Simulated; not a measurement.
## A self-consistent single point of Ta2Co (I4/mcm, 6 atoms in the cell) with the unnamed code

Level of theory: PBEsol, PAW files made with PBE (plane waves; the unnamed code).

The input file:

Unnamed-code input:
```yaml
crystal:
  lattice:
    - [-3.042140, 3.042140, 2.482760]
    - [3.042140, -3.042140, 2.482760]
    - [3.042140, 3.042140, -2.482760]
  atoms:
    - { symbol: Ta, position_ang: [4.023839, 0.981699, -0.000000] }
    - { symbol: Ta, position_ang: [-0.981699, 2.060441, 2.482760] }
    - { symbol: Ta, position_ang: [2.060441, 0.981699, 2.482760] }
    - { symbol: Ta, position_ang: [0.981699, 2.060441, 0.000000] }
    - { symbol: Co, position_ang: [0.000000, 0.000000, 3.724140] }
    - { symbol: Co, position_ang: [0.000000, 0.000000, 1.241380] }
kpoints:
  mp_grid:
    grid: [6, 6, 6]
hamiltonian:
  xc: pbesol
  pseudopotentials:
    paw: { folder: ./paw }
    kind: paw
scf:
  occupations:
    method: fermi_dirac
    width: 0.1
output:
  forces: true
  eigenvalues: true
  stress: true
```

The program printed (abridged):

```
WARN basis.ecutwfc = 420 eV, the default
WARN dft: RAYON_NUM_THREADS=1 ignored (pool sized by the plan → 1); use --threads N
Pseudopotentials: kind: paw
Pseudopotential: Ta, paw, valence charge 13
Pseudopotential: Co, paw, valence charge 17
Crystal: 6 atoms, lattice volume = 91.908 Å³
Basis set: ecut = 420 eV, 1801 PW (Γ), exchange–correlation on 72×72×72 points (8 copies of the dense FFT grid, shifted against one another)
Bands: 52, of which v1, the nominal top of the filled ones, is band 43 counted from 1 (42 counted from 0)
Symmetry: 16 space group operations
Space group: I4/mcm (ITA 140), of the structure as read, at distance tolerance 4.5e-5 Å
k-points: 30 of 216
PAW frozen core: Ta, regenerated for the run's functional, and the local potential with it
PAW frozen core: Co, regenerated for the run's functional, and the local potential with it
Initial density: superposition of atomic densities (chi_scale 0.1, normalization cell, long waves kept (reshape's long-wave potential 0.00 eV rms))
Initial wavefunctions: pseudopotential atomic-orbital guess
Eigensolver: davidson
Functional: x = pbesol(κ = 0.804, μ = 0.12345679012345678), c = pbesol(β = 0.046)
SCF iter   1: F=—  HF=-49418.832336 eV  |F-HF|=—  |Δ(HF+E_count)|=         —  Δρ=1.37e-1  dr2=1.22e1  ethr=3.10e-3  ⟨swp⟩=4.3  Hψ=4782  notcnv=0
all-band conjugate gradients solve this SCF's bands
preconditioner: auto → Kerker (q_TF=auto, 2.698 Å⁻¹)
SCF iter   2: F=—  HF=-49417.563058 eV  |F-HF|=—  |Δ(HF+E_count)|=    1.27e0  Δρ=4.28e-2  dr2=1.21e0  ethr=3.10e-3  ⟨swp⟩=2.0  Hψ=2552  notcnv=0
SCF iter   3: F=—  HF=-49417.344515 eV  |F-HF|=—  |Δ(HF+E_count)|=   2.19e-1  Δρ=8.93e-3  dr2=7.02e-2  ethr=1.41e-3  ⟨swp⟩=2.0  Hψ=2321  notcnv=0
SCF iter   4: F=—  HF=-49417.334868 eV  |F-HF|=—  |Δ(HF+E_count)|=   9.65e-3  Δρ=3.49e-3  dr2=1.12e-2  ethr=8.16e-5  ⟨swp⟩=2.0  Hψ=2549  notcnv=0
SCF iter   5: F=—  HF=-49417.334450 eV  |F-HF|=—  |Δ(HF+E_count)|=   4.18e-4  Δρ=1.88e-4  dr2=2.78e-5  ethr=1.31e-5  ⟨swp⟩=1.1  Hψ=1563  notcnv=0
SCF iter   6: F=—  HF=-49417.334455 eV  |F-HF|=—  |Δ(HF+E_count)|=   4.28e-6  Δρ=5.62e-5  dr2=1.79e-6  ethr=3.23e-8  ⟨swp⟩=2.0  Hψ=2856  notcnv=0
SCF iter   7: F=—  HF=-49417.334456 eV  |F-HF|=—  |Δ(HF+E_count)|=   1.46e-6  Δρ=2.73e-5  dr2=6.85e-7  ethr=2.08e-9  ⟨swp⟩=2.0  Hψ=2148  notcnv=0
SCF iter   8: F=-49417.334456 eV  HF=-49417.334456 eV  |F-HF|=3.62e-9  |Δ(HF+E_count)|=   4.79e-8  Δρ=2.60e-6  dr2=6.14e-9  ethr=1.16e-10  ⟨swp⟩=3.5  Hψ=5650  notcnv=0
SCF 1 converged in 8 iterations: F = -49417.334456 eV  dr2 = 6.14e-9
SCF converged after 8 iterations
Free energy (F): -49417.334456 eV
Harris-Foulkes:  -49417.334456 eV  (|F-HF|=3.62e-9)
Internal energy: -49417.156668 eV  (E = F + TS)
E sigma→0 (E₀):  -49417.245562 eV
Entropy (-TS):   -0.177788 eV (-29.631 meV/atom)
Fermi energy:    19.011594 eV
--- Per-component energies (eV) ---
  E_band       = -887.442920
  E_kinetic    = 2158.865577
  E_local      = -8836.678298  (includes V_loc(G=0)·N_el)
  E_nonlocal   = 832.730883
  E_hartree    = 3825.961557
  E_xc         = -1461.182415
  E_vxc        = -1174.182157  (∫ρ·V_xc dr)
  E_paw        = -35798.316454  (= ΣΔE_a)
  E_vpaw       = -1520.096858  (= ΣTr[D̂ρ^β])
  E_aug_tail   = 0.000334  (compensation charges beyond the density's cutoff)
  E_ewald      = -10139.769542
  E_core_change = 1.231690  (= ΣΔE_core)
  E_smearing   = -0.177788  (= −TS)
  E_closure    = -0.000000  (closes the sum)
  Σ components = -49417.334456   (vs F -49417.334456, Δ=0.00e0)
--- Forces (eV/Å), atoms counted from 1 ---
  atom   1  Ta     0.00218335     0.00218335    -0.00000000
  atom   2  Ta    -0.00218335    -0.00218335     0.00000000
  atom   3  Ta    -0.00218335     0.00218335     0.00000000
  atom   4  Ta     0.00218335    -0.00218335    -0.00000000
  atom   5  Co     0.00000000     0.00000000    -0.00000000
  atom   6  Co    -0.00000000     0.00000000     0.00000000
  max |Σ_I F_I| component: 8.15e-17 eV/Å
--- Stress (GPa, compression-positive) ---
       -3.374461      -0.000000      -0.000000
       -0.000000      -3.374461       0.000000
       -0.000000       0.000000      -4.408888
  P = ⅓ Tr σ = -3.7193 GPa (-37.193 kbar)
  The stress holds the Pulay correction. Without it, at fixed plane waves, as pw.x and ABINIT print it: P = -3.7783 GPa
--- Band table (eV; the first three rows and the last of 30) ---
  k-point 0: bands = ["-75.6085", "-75.5889", "-48.4626", "-48.4149", "-48.3625", "-48.3625", "-39.1935", "-39.0104", "-39.0054", "-39.0054", "-38.9861", "-38.9861", "-15.2766", "-15.1920", "-15.1103", "-15.1103", "-15.0303", "-15.0303", "-14.8888", [...]
  k-point 1: bands = ["-75.6085", "-75.5889", "-48.4582", "-48.4145", "-48.3676", "-48.3625", "-39.1932", "-39.0104", "-39.0055", "-39.0047", "-38.9861", "-38.9860", "-15.2519", "-15.2202", "-15.1485", "-15.1121", "-15.0253", "-14.9839", "-14.8746", [...]
  k-point 2: bands = ["-75.6085", "-75.5889", "-48.4488", "-48.4110", "-48.3811", "-48.3626", "-39.1927", "-39.0104", "-39.0056", "-39.0034", "-38.9861", "-38.9858", "-15.2505", "-15.2040", "-15.1719", "-15.1157", "-15.0012", "-14.9504", "-14.8923", [...]
  k-point 29: bands = ["-75.6085", "-75.5889", "-48.4035", "-48.4035", "-48.4019", "-48.3962", "-39.1915", "-39.0104", "-39.0031", "-39.0031", "-38.9857", "-38.9857", "-15.3735", "-15.2757", "-15.1175", "-14.9728", "-14.9420", "-14.9420", [...]
```

The run converged in 8 iterations.

The starting cell comes from a database of computed structures (which also holds hypothetical and non-ambient phases and stackings), without a prior relaxation at this level. Spin-orbit coupling is off. Spin polarisation is off. With a pressure of about -4 GPa the cell is away from its equilibrium volume at this level. The unnamed code's pressure includes its estimate of the finite-basis (Pulay) stress.
